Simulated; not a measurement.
## Habitual settings against a tight run: the (101) slab of KZnF3 (cut from a parent of space group no. 221; 15 atoms in the cell)

Self-consistent single point.

```
CELL_PARAMETERS angstrom
      4.13565     0.00000     0.00000
      0.00000     5.84870     0.00000
      0.00000     0.00000    17.15490
ATOMIC_POSITIONS crystal
  K  0.00000 0.46569 0.37488
  K  0.00000 0.96569 0.54171
  K  0.00000 0.46569 0.70854
  Zn 0.50000 0.96569 0.37488
  Zn 0.50000 0.46569 0.54171
  Zn 0.50000 0.96569 0.70854
  F  0.50000 0.21569 0.29146
  F  0.00000 0.96569 0.37488
  F  0.50000 0.71569 0.29146
  F  0.50000 0.71569 0.45830
  F  0.00000 0.46569 0.54171
  F  0.50000 0.21569 0.45830
  F  0.50000 0.21569 0.62513
  F  0.00000 0.96569 0.70854
  F  0.50000 0.71569 0.62513
```

Method of the run: revPBE, default PAW files made with PBE (plane waves).

Base settings: basis.ecutwfc = 30.9 Ry; kpoints.mp_grid.grid = 5 4 1; hamiltonian.xc = revpbe; hamiltonian.pseudopotentials = {kind: paw} (the program's default PAW files); scf.occupations.method = gaussian; scf.occupations.width = 0.0073 Ry.

Tight run (finer mesh or higher cutoff; not a proven limit): basis.ecutwfc: 30.9 Ry → 43.4 Ry; kpoints.mp_grid.grid: 5 4 1 → 7 6 1; scf.convergence.dr2_threshold: default (1e-07 eV) → 1e-09 eV. It gave Fermi level (on the code's own zero) -0.45 eV; pressure averaged over the cell with its vacuum 1.18 GPa; largest force (vector length) 2.496 eV/Å.

Quick runs, as changes from the base:
- A: the base itself
- B: basis.ecutwfc: 30.9 Ry → 18.4 Ry; kpoints.mp_grid.grid: 5 4 1 → 1 1 1; hamiltonian.xc: revpbe → lda; scf.occupations.width: 0.0073 Ry → 0.02 Ry [LDA (PW92)]
- C: basis.ecutwfc: 30.9 Ry → 15.4 Ry; kpoints.mp_grid.grid: 5 4 1 → 4 4 1
- D: basis.ecutwfc: 30.9 Ry → 18.4 Ry; kpoints.mp_grid.grid: 5 4 1 → 6 6 1; scf.occupations.method: gaussian → cold; scf.occupations.width: 0.0073 Ry → 0.0367 Ry
- E: basis.ecutwfc: 30.9 Ry → 18.4 Ry; kpoints.mp_grid.grid: 5 4 1 → 3 3 1

Energies are extrapolated to zero smearing width, which holds to low order in the width alone.

Dashes: energy of B, another energy zero; time of B, C, E, under 30 s.

† marks runs with another functional, U, potentials or spin treatment: their distance from the tight run is not a convergence error alone.

The count of work is k-points × plane waves × bands × iterations; it is no time. Core times come from one kind of shared machine and are given to one figure; runs under 30 s give none.

The starting cell comes from a database of computed structures (which also holds hypothetical and non-ambient phases and stackings), without a prior relaxation at this level. The slab is cut from that crystal, and its faces are unrelaxed. Its lattice was rescaled in the plane by a random factor within 2.5 % of one. Spin polarisation is off, though cut faces can carry moments; the slab shows no gap. The two faces of this cut differ, and no dipole correction was used. In the base run, forces exceed 1 eV/Å.

```tsv
run	energy less tight (meV/atom)	largest miss in a force vector (eV/Å)	count of work / tight	core time / tight (rough)
A	5.5	0.023	0.32	0.3
B†	–	1.110	0.016	–
C	5962.9	0.748	0.096	–
D	1884.1	0.326	0.25	0.3
E	1878.1	0.262	0.086	–
```

Among the runs at the tight run's level, the energy misses run from 5.5 to 5962.9 meV/atom.

Left out of this page: 1 run of the series outside the window shown, repeating another row's setting, or not comparable.

Keys are those of the program.
